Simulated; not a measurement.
Native point defects in rock-salt TiN, Ti-rich limit (Δμ(N) = -3.43 eV, Δμ(Ti) = 0.00 eV), neutral cells.

These are PBE, PAW (plane waves to 420 eV) values and carry that method's errors. Cell and caveats: 64-site cell; 4×4×4 shifted k-points; no Hubbard U; energies good to tenths of an eV; the relaxation kept the symmetry of the starting site.

```json
[
 {"defect": "Ti on the N site", "charge": "0", "E_f (eV)": "8.18"},
 {"defect": "Ti interstitial", "charge": "0", "E_f (eV)": "8.63"},
 {"defect": "Ti vacancy", "charge": "0", "E_f (eV)": "3.36"}
]
```

In order: Ti vacancy: 3.36 eV; Ti on the N site: 8.18 eV; Ti interstitial: 8.63 eV. Not listed: the N vacancy, which is the usual native defect of Ti-rich TiN, and the N-type antisite and interstitial. The cheapest of those listed is Ti vacancy.
